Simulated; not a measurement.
Start of a relaxation of (Hf,Sn)O2 alloy cell HfSnO4 (monoclinic (baddeleyite) start), prepared with a machine-learned potential:

```xyz
24
Lattice="10.4972 -0.0490 -0.9307 -0.0202 4.8980 0.0015 0.4595 -0.0049 5.7486" Properties=species:S:1:pos:R:3 pbc="T T T"
Sn     1.6185     2.4181     3.7144
Hf     6.8667     2.4213     3.3279
Sn     4.0839     2.4192     1.5520
Sn     9.3186     2.4243     1.1038
Sn     4.2896     4.8540     4.4332
Hf     9.5396     4.8622     3.9416
Hf     1.3819    -0.0139     0.8798
Hf     6.6614    -0.0124     0.4414
O      0.8332     1.0864     5.0837
O      6.0716     1.0593     4.6090
O      4.8768     3.7528     0.1829
O     10.1028     3.7653    -0.2606
O      5.1018     3.5324     3.0619
O     10.3501     3.5057     2.6198
O      0.5785     1.3256     2.2068
O      5.8510     1.3391     1.7350
O      2.5879     3.7626     4.9393
O      7.8498     3.7809     4.4734
O      3.0768     1.0905     0.3238
O      8.3298     1.1032    -0.1317
O      3.3035     1.2763     3.1867
O      8.5471     1.2996     2.7503
O      2.3709     3.5221     2.0501
O      7.6229     3.5421     1.6055
```

Computed with PBE (plane waves to 420 eV, PAW). Scalar-relativistic, without spin–orbit coupling. Its k-point mesh 2×4×4, Fermi–Dirac width 0.01 eV.

Held fixed: nothing of the cell; free forces relaxed under 0.03 eV/Å.

**Question.** What does it relax into, and how much energy is released?

**Answer.** The energy falls by 0.036 eV, and the end has space group P1.

```xyz
24
Lattice="10.5211 -0.0511 -0.8986 -0.0210 4.8842 0.0036 0.4807 -0.0024 5.7771" Properties=species:S:1:pos:R:3 pbc="T T T"
Sn     1.6364     2.4187     3.7457
Hf     6.8843     2.4232     3.3778
Sn     4.0956     2.4126     1.5715
Sn     9.3521     2.4087     1.1395
Sn     4.3173     4.8432     4.4711
Hf     9.5827     4.8538     3.9880
Hf     1.3866    -0.0113     0.8986
Hf     6.6733    -0.0220     0.4787
O      0.8455     1.1070     5.1231
O      6.1048     1.0394     4.6456
O      4.8928     3.7225     0.1898
O     10.1293     3.7400    -0.2342
O      5.1381     3.5500     3.0745
O     10.3986     3.4976     2.6594
O      0.5744     1.3194     2.2353
O      5.8642     1.3451     1.7610
O      2.6070     3.7613     4.9578
O      7.8884     3.7729     4.5243
O      3.0969     1.0746     0.3532
O      8.3459     1.1008    -0.0943
O      3.3183     1.2779     3.2293
O      8.5634     1.2970     2.7993
O      2.3800     3.4971     2.0528
O      7.6687     3.5263     1.6345
```
